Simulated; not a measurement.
## A self-consistent single point of a (110) slab of MgI2 (cut from a parent of space group no. 164; 12 atoms in the cell) with the program

Computed with PBE, PAW files (plane waves).

Input as run:

Input:
```yaml
# MgI2
crystal:
  lattice:
    - [7.281242, 0.000000, 0.000000]
    - [0.000000, 7.446629, 0.000000]
    - [0.000000, 0.000000, 22.293500]
  atoms:
    - { symbol: Mg, position: [0.000000, 0.250000, 0.358849] }
    - { symbol: Mg, position: [0.000000, 0.750000, 0.452948] }
    - { symbol: Mg, position: [0.000000, 0.250000, 0.547052] }
    - { symbol: Mg, position: [0.000000, 0.750000, 0.641151] }
    - { symbol: I, position: [0.765920, 0.583333, 0.358849] }
    - { symbol: I, position: [0.234080, 0.916667, 0.358849] }
    - { symbol: I, position: [0.765920, 0.083333, 0.452948] }
    - { symbol: I, position: [0.234080, 0.416667, 0.452948] }
    - { symbol: I, position: [0.765920, 0.583333, 0.547052] }
    - { symbol: I, position: [0.234080, 0.916667, 0.547052] }
    - { symbol: I, position: [0.765920, 0.083333, 0.641151] }
    - { symbol: I, position: [0.234080, 0.416667, 0.641151] }
basis:
  ecutwfc: 420.0
kpoints:
  mp_grid:
    grid: [3, 3, 1]
hamiltonian:
  xc: pbe
  pseudopotentials:
    paw: { folder: ./paw }
    kind: paw
efield:
  axis: 3
  dipole_correction: true
scf:
  occupations:
    method: gaussian
    width: 0.1
output:
  forces: true
  eigenvalues: true
```

Log, with long lists cut:

```
WARN dft: RAYON_NUM_THREADS=1 ignored (pool sized by the plan → 1); use --threads N
Pseudopotentials: kind: paw
Pseudopotential: Mg, paw, valence charge 10
Pseudopotential: I, paw, valence charge 17
Crystal: 12 atoms, lattice volume = 1208.769 Å³
Basis set: ecut = 420 eV, 23707 PW (Γ), exchange–correlation on 100×100×300 points (8 copies of the dense FFT grid, shifted against one another)
Bands: 106, of which v1, the nominal top of the filled ones, is band 88 counted from 1 (87 counted from 0)
Symmetry: 2 space group operations
k-points: 5 of 9
Initial density: superposition of atomic densities (neutral atoms: chi_scale 0, normalization atom)
Initial wavefunctions: pseudopotential atomic-orbital guess
Eigensolver: davidson
Functional: x = pbe(κ = 0.804, μ = 0.2195149727645171), c = pbe(β = 0.06672455060314922)
SCF iter   1: F=—  HF=-67811.600994 eV  |F-HF|=—  |Δ(HF+E_count)|=         —  Δρ=1.18e-2  dr2=5.85e0  ethr=3.10e-3  p=0.000 e·Å  D=4.92e-14 V/Å  ΔV_dip=-0.00 eV  dr2_dipole=1.21e-7  V_vac-E_F(+/−)=5.12/5.12 eV  ⟨swp⟩=14.2  Hψ=2987  notcnv=0  defer=9
all-band conjugate gradients solve this SCF's bands
efield: sawtooth ramp at fractional position 0.9500 (placed from the atoms, in the widest stretch of the axis that holds none …
preconditioner: auto → Resta (q_TF=auto, 1.979 Å⁻¹)
SCF iter   2: F=—  HF=-67809.949613 eV  |F-HF|=—  |Δ(HF+E_count)|=    1.65e0  Δρ=5.61e-3  dr2=7.04e-1  ethr=3.10e-3  p=-0.000 e·Å  D=-6.01e-5 V/Å  ΔV_dip=0.00 eV  dr2_dipole=1.69e-7  V_vac-E_F(+/−)=4.71/4.71 eV  ⟨swp⟩=3.2  Hψ=748  notcnv=0  defer=68
SCF iter   3: F=—  HF=-67809.841306 eV  |F-HF|=—  |Δ(HF+E_count)|=   1.08e-1  Δρ=2.33e-3  dr2=9.22e-2  ethr=4.00e-4  p=0.000 e·Å  D=3.95e-5 V/Å  ΔV_dip=-0.00 eV  dr2_dipole=1.38e-7  V_vac-E_F(+/−)=4.58/4.58 eV  ⟨swp⟩=2.6  Hψ=617  notcnv=0  defer=68
SCF iter   4: F=—  HF=-67809.849735 eV  |F-HF|=—  |Δ(HF+E_count)|=   8.43e-3  Δρ=6.86e-4  dr2=6.03e-3  ethr=5.24e-5  p=-0.000 e·Å  D=-3.95e-5 V/Å  ΔV_dip=0.00 eV  dr2_dipole=1.37e-7  V_vac-E_F(+/−)=4.52/4.52 eV  ⟨swp⟩=2.0  Hψ=604  notcnv=0  defer=68
SCF iter   5: F=—  HF=-67809.853127 eV  |F-HF|=—  |Δ(HF+E_count)|=   3.39e-3  Δρ=1.60e-4  dr2=2.84e-4  ethr=3.43e-6  p=0.000 e·Å  D=4.98e-5 V/Å  ΔV_dip=-0.00 eV  dr2_dipole=2.01e-7  V_vac-E_F(+/−)=4.50/4.50 eV  ⟨swp⟩=2.0  Hψ=622  notcnv=0  defer=68
SCF iter   6: F=—  HF=-67809.853308 eV  |F-HF|=—  |Δ(HF+E_count)|=   1.80e-4  Δρ=4.60e-5  dr2=2.97e-5  ethr=1.62e-7  p=-0.000 e·Å  D=-5.87e-5 V/Å  ΔV_dip=0.00 eV  dr2_dipole=2.76e-7  V_vac-E_F(+/−)=4.50/4.50 eV  ⟨swp⟩=2.0  Hψ=682  notcnv=0  defer=68
SCF iter   7: F=—  HF=-67809.852944 eV  |F-HF|=—  |Δ(HF+E_count)|=   3.63e-4  Δρ=1.32e-5  dr2=6.51e-6  ethr=1.69e-8  p=0.000 e·Å  D=7.37e-5 V/Å  ΔV_dip=-0.00 eV  dr2_dipole=4.34e-7  V_vac-E_F(+/−)=4.50/4.50 eV  ⟨swp⟩=2.0  Hψ=840  notcnv=0  defer=68
SCF iter   8: F=—  HF=-67809.852944 eV  |F-HF|=—  |Δ(HF+E_count)|=   6.10e-7  Δρ=4.64e-6  dr2=5.17e-7  ethr=3.70e-9  p=-0.000 e·Å  D=-2.98e-5 V/Å  ΔV_dip=0.00 eV  dr2_dipole=7.19e-8  V_vac-E_F(+/−)=4.50/4.50 eV  ⟨swp⟩=2.8  Hψ=873  notcnv=0  defer=68
SCF iter   9: F=—  HF=-67809.852944 eV  |F-HF|=—  |Δ(HF+E_count)|=   2.24e-7  Δρ=1.84e-6  dr2=1.24e-7  ethr=5.68e-11  p=0.000 e·Å  D=2.03e-5 V/Å  ΔV_dip=-0.00 eV  dr2_dipole=3.24e-8  V_vac-E_F(+/−)=4.50/4.50 eV  ⟨swp⟩=18.8  Hψ=3537  notcnv=0
SCF iter  10: F=-67809.852944 eV  HF=-67809.852944 eV  |F-HF|=8.53e-9  |Δ(HF+E_count)|=   2.33e-8  Δρ=7.15e-7  dr2=1.97e-8  ethr=5.68e-11  p=-0.000 e·Å  D=-5.64e-6 V/Å  ΔV_dip=0.00 eV  dr2_dipole=2.71e-9  V_vac-E_F(+/−)=4.50/4.50 eV  ⟨swp⟩=7.2  [...]
SCF 1 converged in 10 iterations: F = -67809.852944 eV  dr2 = 1.97e-8
SCF converged after 10 iterations
Free energy (F): -67809.852944 eV
Harris-Foulkes:  -67809.852944 eV  (|F-HF|=8.53e-9)
Internal energy: -67809.852944 eV  (E = F + TS)
E sigma→0 (E₀):  -67809.852944 eV
Fermi energy:    -0.900451 eV
Dipole field:    D = 0.000023 V/Å  (p = 0.000152 e·Å, saw-weighted, corrected)
Work function:   Φ+ = 4.4971 eV   Φ− = 4.4976 eV
Levels:          The Fermi level and band energies are counted from a zero that moves with the ramp; work functions are not
--- Per-component energies (eV) ---
  E_band       = -5709.642358
  E_kinetic    = 1544.414598
  E_local      = -103335.137722  (includes V_loc(G=0)·N_el)
  E_nonlocal   = 1704.021283
  E_hartree    = 49105.635892
  E_xc         = -963.865526
  E_vxc        = -1017.562871  (∫ρ·V_xc dr)
  E_paw        = -39480.527260  (= ΣΔE_a)
  E_vpaw       = -2816.604257  (= ΣTr[D̂ρ^β])
  E_aug_tail   = -0.020452  (compensation charges beyond the density's cutoff)
  E_efield     = 0.000000  (sawtooth field / dipole correction)
  E_vefield    = 0.000000  (∫n·V_field dr)
  E_ewald      = 23615.626243
  E_smearing   = -0.000000  (= −TS)
  E_closure    = 0.000000  (closes the sum)
  Σ components = -67809.852944   (vs F -67809.852944, Δ=0.00e0)
--- Forces (eV/Å), atoms counted from 1 ---
  atom   1  Mg     0.00000000     0.00000000     1.21022699
  atom   2  Mg     0.00000000     0.00000000    -0.21174348
  atom   3  Mg     0.00000000     0.00000000     0.21182759
  atom   4  Mg     0.00000000     0.00000000    -1.21018352
  atom   5  I      0.50036862    -0.63369855    -0.20297875
  atom   6  I     -0.50036862     0.63369855    -0.20297875
  atom   7  I      0.19452445    -0.00394125    -0.25360264
  atom   8  I     -0.19452445     0.00394125    -0.25360264
  atom   9  I      0.19452211    -0.00394342     0.25354403
  atom  10  I     -0.19452211     0.00394342     0.25354403
  atom  11  I      0.50037509    -0.63368712     0.20294699
  atom  12  I     -0.50037509     0.63368712     0.20294699
  max |Σ_I F_I| component: 5.32e-5 eV/Å
--- Band table (eV; the first three rows and the last of 5) ---
  k-point 0: bands = ["-78.3275", "-78.3273", "-77.4328", "-77.4328", "-45.7416", "-45.7416", "-45.7415", "-45.7415", "-45.7398", "-45.7397", "-45.7397", "-45.7397", "-45.7257", "-45.7257", "-45.7255", "-45.7254", "-45.7139", "-45.7138", "-45.7136", [...]
  k-point 1: bands = ["-78.3275", "-78.3273", "-77.4328", "-77.4328", "-45.7416", "-45.7416", "-45.7415", "-45.7415", "-45.7398", "-45.7397", "-45.7397", "-45.7397", "-45.7257", "-45.7257", "-45.7255", "-45.7255", "-45.7139", "-45.7139", "-45.7136", [...]
  k-point 2: bands = ["-78.3275", "-78.3273", "-77.4328", "-77.4328", "-45.7416", "-45.7416", "-45.7415", "-45.7415", "-45.7398", "-45.7398", "-45.7397", "-45.7397", "-45.7257", "-45.7256", "-45.7255", "-45.7255", "-45.7138", "-45.7137", "-45.7137", [...]
  k-point 4: bands = ["-78.3275", "-78.3273", "-77.4328", "-77.4328", "-45.7416", "-45.7416", "-45.7415", "-45.7415", "-45.7398", "-45.7397", "-45.7397", "-45.7397", "-45.7257", "-45.7257", "-45.7255", "-45.7255", "-45.7139", "-45.7139", "-45.7136", [...]
```

The run converged in 10 iterations.

The starting cell comes from a database of computed structures (which also holds hypothetical and non-ambient phases and stackings), without a prior relaxation at this level. The slab is cut from that crystal, and its faces are unrelaxed. Its lattice was rescaled in the plane by a random factor within 2.5 % of one. Spin-orbit coupling is off. Spin polarisation is off, though cut faces can carry moments; a gap of a slab can lie between surface states. This slab has a gap of 2.3 eV on the mesh, and the Fermi level lies near its middle: the printed work functions are counted from there, not from the highest filled level, and so aren't ionisation energies. Forces in this geometry exceed 1 eV/Å.

Cost on one core of a shared machine: roughly 70 s.
